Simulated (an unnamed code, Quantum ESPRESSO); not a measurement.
**Code comparison for Mg2Ge (Fm-3m, 3 atoms in the cell)**

Zone-centre phonon calculation.

```xyz
3
Lattice="0.0000 3.1950 3.1950 3.1950 0.0000 3.1950 3.1950 3.1950 0.0000" Properties=species:S:1:pos:R:3 pbc="T T T"
Mg     1.5975     1.5975     1.5975
Mg     4.7925     4.7925     4.7925
Ge     0.0000     0.0000     0.0000
```

Shared settings, as the unnamed code writes them: kpoints.mp_grid.grid = 7 7 7; scf.occupations.method = fermi_dirac; scf.occupations.width = 0.0015 Ry. Potentials and cutoffs stand in the table.

```tsv
code	model	highest zone-centre frequency, without LO-TO term (cm⁻¹)	cutoff
Quantum ESPRESSO	PBE, PseudoDojo standard norm-conserving (PBE) pseudopotentials	250	85 Ry
unnamed code	PBE, default PAW files	253	30.9 Ry
```

The spread over the programs that give each value: highest zone-centre frequency, without LO-TO term within 3.0 cm⁻¹.

The starting cell has typed, rounded lattice constants, without a prior relaxation at this level.

Keys are those of the unnamed code.
